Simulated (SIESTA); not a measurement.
## Short convergence ladders for the (100) slab of AlB2 (cut from a parent of space group no. 191; 6 atoms in the cell)

```xyz
6
Lattice="3.0010 0.0000 0.0000 0.0000 3.2502 0.0000 0.0000 0.0000 18.3315" Properties=species:S:1:pos:R:3 pbc="T T T"
Al     0.7502     0.0000     7.8663
B      2.2507     1.6251     7.0000
B      2.2507     1.6251     8.7326
Al     2.2507     0.0000    10.4652
B      0.7502     1.6251     9.5989
B      0.7502     1.6251    11.3315
```

Base method: SIESTA 5.4.2 with GGA PBEsol, numerical atomic orbitals DZP, PseudoDojo PBEsol standard norm-conserving potentials (rewritten from UPF to PSML).

Base settings: XC.functional = GGA; XC.authors = PBEsol; potentials = PseudoDojo PBEsol standard; PAO.BasisSize = DZP; PAO.EnergyShift = 0.01 Ry; MeshCutoff = 300 Ry; kgrid.MonkhorstPack = 5 5 1; OccupationFunction = MP; OccupationMPOrder = 0; ElectronicTemperature = 100 meV.

**The vacuum**

The mesh stays at the base's, so the ladder's end is converged at best in this setting alone.

Only quantities that move along the ladder and can be compared are tabulated; forces are left out, as grid noise moves with the cell.

```csv
vacuum between outermost atoms (Å),free energy less the last step's (meV/atom)
3.0,10.56
4.0,-3.85
5.0,-1.16
7.0,-0.01
10.0,-0.01
14.0,0.00
20.0,-0.01
30.0,0.00
```

Smallest vacuum between outermost atoms (Å) that holds the free energy within 1 meV/atom of the last step, with all finer ones: 7.0; the step before is off by 1.2 meV/atom.

**The k-point mesh**

Only quantities that move along the ladder and can be compared are tabulated.

| kgrid.MonkhorstPack | free energy less the last step's (meV/atom) | largest difference of a force vector from the last step's (eV/Å) |
|---|---|---|
| 2 2 1 | 114.61 | 0.989 |
| 3 3 1 | 111.09 | 1.507 |
| 5 5 1 | 5.12 | 0.264 |
| 6 6 1 | -14.45 | 0.368 |
| 8 7 1 | 0.23 | 0.152 |
| 11 10 1 | -1.67 | 0.073 |
| 28 26 1 | 0.00 | 0.000 |

Coarsest kgrid.MonkhorstPack that holds the forces within 0.02 eV/Å: not settled: the last two steps still differ by 0.073 eV/Å, over half the tolerance, so the ladder does not show it.

Coarsest kgrid.MonkhorstPack that holds the free energy within 2 meV/atom: not settled: the last two steps still differ by 1.7 meV/atom, over half the tolerance, so the ladder does not show it.

On the base run: the starting cell has typed, rounded lattice constants, without a prior relaxation at this level. The slab is cut from that crystal, and its faces are unrelaxed. Its lattice was rescaled by up to half a per cent. Spin polarisation is off, though cut faces can carry moments; the slab shows no gap. Values carry the incompleteness of an atom-centred basis. In the base run, forces exceed 1 eV/Å. Without a gap this mesh is coarse (it stands for a supercell whose shortest in-plane vector is 15 Å).
